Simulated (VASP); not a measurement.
# CaF2: energy against the displacement of an atom

CaF2 (fluorite, Fm-3m, 13.323 Å³/atom and stress up to 0.11 GPa in the relaxed cell, cube axes along x, y and z) under a displacement u of the F atom at (4.071, 4.071, 4.071) Å, one of 3 in the cell, and of all its periodic images, along (1, 1, 1). PBEsol in VASP (plane waves, PAW), 600 eV, 10×10×10 Γ-centred mesh, Gaussian smearing 0.05 eV; the cell and the other atoms are held.

Here u stands for displacement and y for E less E0.

| displacement (Å) | E less E0 (meV/cell) |
|---|---|
| -0.180 | ? |
| -0.070 | 10.9 |
| -0.040 | 3.6 |
| -0.020 | 0.9 |
| 0.000 | 0.0 |
| 0.020 | 1.0 |
| 0.040 | 3.9 |
| 0.070 | 12.4 |

Task: Using a parabola, estimate the missing y at u = -0.180 from the other rows, showing the fit.

Result: Least squares gives y = -0.02 + 8.62·u + 2379.2·u². Residuals (row less fit): -0.13, 0.16, 0.14, 0.02, -0.10, -0.23, 0.16; standard error 0.20 (degrees of freedom: 4). Twice the quadratic coefficient is the force constant of this zone-centre displacement, 4.76 ± 0.08 eV/Å². At the withheld row, y = -0.02 + 8.62 × (-0.18) + 2379.2 × (-0.18)² = 75.51 meV/cell. The calculation gives 65.6 meV/cell, 9.91 meV/cell below the prediction (15.1 % of the range of y in the table). The row lies outside the fitted rows, so this is an extrapolation. From the scatter of the fitted rows alone, a prediction at this place has a standard error of 1.22 meV/cell, so the miss is 8.1 times that.

A polynomial of degree 3 through the 12 other runs of the series gives 64.3 there, so most of the miss is curvature that the fit leaves out. Rows are the converged runs of the series near zero and its far end, less any whose ions stayed unrelaxed beside relaxed ones; series whose fitted rows scatter by over a few per cent of the range, as at a crossing or softening among them, aren't shown in this form. Most that stay on the fit to the last digits aren't either.
